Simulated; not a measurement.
# Step by step: surface energy of the WC(0001) slab, the mean of its two faces, with the listed reservoirs for the atoms in excess

Subject: the surface energy of the WC(0001) slab, the mean of its two faces, with the listed reservoirs for the atoms in excess. Reaction: W (bcc) + 5 WC (P-6m2) → cell A.

A: a slab of WC (P-6m2) cut along (0001), 11 atoms, hexagonal cell of 2.92 Å (7.4 Å²), symmetry P-6m2, 14.1 Å thick under 16 Å of vacuum, in-plane vectors held at the crystal's; planes from bottom to top: W | C | W | C | W | C | W | C | W | C | W; all atoms within 0.5 Å of the crystal's sites, so no reconstruction; spin state with PBE: run without spin.

The program with PAW potentials; structures come from PBE relaxations, nuclei static, no net charge. The program runs with its PAW set soft_1. A dispersion term (D3(BJ), or D4 for r2SCAN) was computed beside these levels and is taken off wherever the name lacks it. The runs are scalar-relativistic, without spin-orbit coupling.

Total energies of the cells in eV, at zero smearing width. They compare only within one column; the weights balance every element.

| cell | atoms | weight | PBE |
|---|---|---|---|
| A: WC(0001) slab | 11 | +1 | -63568.63757 |
| W (bcc) | 1 | −1 | -10385.92113 |
| WC (P-6m2) | 2 | −5 | -10637.15952 |

PBE: (-63568.63757) − (-10385.92113) − 5 × (-10637.15952) = 3.0811 eV; dividing by 2 × 7.394 Å² and converting at 16.022 J/m² per eV/Å² gives 3.34 J/m².
